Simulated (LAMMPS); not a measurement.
Symmetric tilt boundaries about [1-10] in InP (zinc blende) at 0 K, each the lowest of many starting structures.

Method: classical force field (static), pair style vashishta, file InP.vashishta, run in LAMMPS.

| rotation (°) | energy | Σ | excess volume | plane |
|---|---|---|---|---|
| 20.1 | 0.694 J/m² | 33 | 0.23 Å | (118) |
| 26.5 | 0.715 J/m² | 19 | 0.26 Å | (116) |
| 38.9 | 0.663 J/m² | 9 | 0.26 Å | (114) |
| 50.5 | 0.379 J/m² | 11 | 0.30 Å | (113) |
| 70.5 | 0.636 J/m² | 3 | 0.40 Å | (112) |
| 86.6 | 0.701 J/m² | 17 | 0.49 Å | (223) |
| 130 | 0.667 J/m² | 11 | 0.66 Å | (332) |
| 148 | 0.786 J/m² | 27 | 1.14 Å | (552) |

Caution (row 20.1): the lowest energy was reached by under three starts, so a lower structure may have been missed.

Caution: in zinc blende a boundary also has a polarity, which the axes of the two grains fix.
